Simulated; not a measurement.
Starting structure for CH3 on the 1x1 (110) surface of bcc Nb, one in a 2x2 cell, started at the site 'hollow Nb-Nb-Nb'.

```
CELL_PARAMETERS angstrom
      5.73464     0.00000     0.00000
     -1.91155     5.40667     0.00000
      0.00000     0.00000    26.50000
ATOMIC_POSITIONS crystal
  Nb 0.25000 0.25000 0.37163
  Nb 0.25000 0.75000 0.37163
  Nb 0.75000 0.25000 0.37163
  Nb 0.75000 0.75000 0.37163
  Nb 0.00000 0.00000 0.45524
  Nb 0.00000 0.50000 0.45524
  Nb 0.50000 0.00000 0.45524
  Nb 0.50000 0.50000 0.45524
  Nb 0.25000 0.25000 0.54476
  Nb 0.25000 0.75000 0.54476
  Nb 0.75000 0.25000 0.54476
  Nb 0.75000 0.75000 0.54476
  Nb 0.00000 0.00000 0.62837
  Nb 0.00000 0.50000 0.62837
  Nb 0.50000 0.00000 0.62837
  Nb 0.50000 0.50000 0.62837
  C  0.18750 0.31250 0.69327
  H  0.36711 0.31250 0.70724
  H  0.15269 0.47748 0.70724
  H  0.04270 0.14752 0.70724
```

Level of theory: PBE (plane waves to 420 eV, PAW).

Model: 20-atom slab, 6.8 Å thick at the start under the adsorbate (thin: gaps and levels are the slab's own), 5x5x1 mesh, Fermi-Dirac 0.1 eV, dipole correction, 8 atoms held, the rest relaxed; no symmetry held; no spin, no spin-orbit, no U, no dispersion correction. Held atoms (counted from 1): 1, 2, 3, 4, 5, 6, 7, 8.

Q: Which atoms move most when this structure relaxes, how far, and what energy is gained?

A: the energy falls by 0.27 eV. At the end it is bonded to 3 Nb. In PBE it is, or lies within 0.03 eV of, the lowest of the starts that converged. Moves over a fifth of the largest (Å, atoms counted from 1):

| atom | Δx | Δy | Δz |
|---|---|---|---|
| H18 | -0.13 | 0.43 | 0.15 |
| H19 | -0.34 | -0.28 | 0.17 |
| H20 | 0.40 | -0.09 | 0.16 |

Path of the relaxation:

```csv
step,E − E_final (eV),largest force component (eV/Å)
1,0.265,1.285
2,0.114,0.696
3,0.031,0.391
4,0.001,0.102
5,0.000,0.012
```
